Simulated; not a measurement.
```
CELL_PARAMETERS angstrom
      0.00000     4.32662     4.32662
      4.32662     0.00000     4.32662
      4.32662     4.32662     0.00000
ATOMIC_POSITIONS crystal
  Ti 0.00370 0.00370 0.99630
  Ti 0.00000 0.00000 0.50000
  Ti 0.00370 0.49630 0.99630
  Ti 0.00370 0.49630 0.50370
  Ti 0.49630 0.00370 0.99630
  Ti 0.49630 0.00370 0.50370
  Ti 0.50000 0.50000 0.00000
  Ti 0.49630 0.49630 0.50370
  C  0.25000 0.25000 0.25000
  C  0.25000 0.25000 0.75000
  C  0.25000 0.75000 0.25000
  C  0.25000 0.75000 0.75000
  C  0.75000 0.25000 0.25000
  C  0.75000 0.25000 0.75000
  O  0.75000 0.75000 0.25000
  C  0.75000 0.75000 0.75000
```

The mixing enthalpy is taken against the end members in the rock salt type (which need not be the stable form of TiO), relaxed in the same cell and mesh, with TiO held in the symmetric form, which may not be a minimum.

The numbers are results of PBE (plane waves to 420 eV, PAW), not measurements. Spin–orbit coupling is left out; the runs are not spin-polarised. Its k-point mesh 5×5×5, Fermi–Dirac width 0.05 eV.

Problem. Give the composition and order of this alloy cell, and its volume, bond lengths and mixing enthalpy.

Solution. A 16-atom cell of Ti(C,O) started in the rock salt structure, site fractions C 0.875, O 0.125, short-range order -0.14 in the first shell of the mixed sites (0 is random, a negative value favours unlike neighbours), space group Fm-3m at the end, an ordered arrangement that its symmetry holds.
```
Item                                                                                                    Value
----------------------------------------------------------  -------------------------------------------------
volume per atom                                                                                      10.12 Å³
C–Ti bonds                                                       2.159 Å on average, from 2.131 to 2.164 (42)
O–Ti bonds                                                        2.195 Å on average, from 2.195 to 2.195 (6)
mixing enthalpy per site of the mixed sublattice                                                     -155 meV
departure of the mean lattice parameter from Vegard's line  under 0.15 %, inside the noise of the relaxations
```
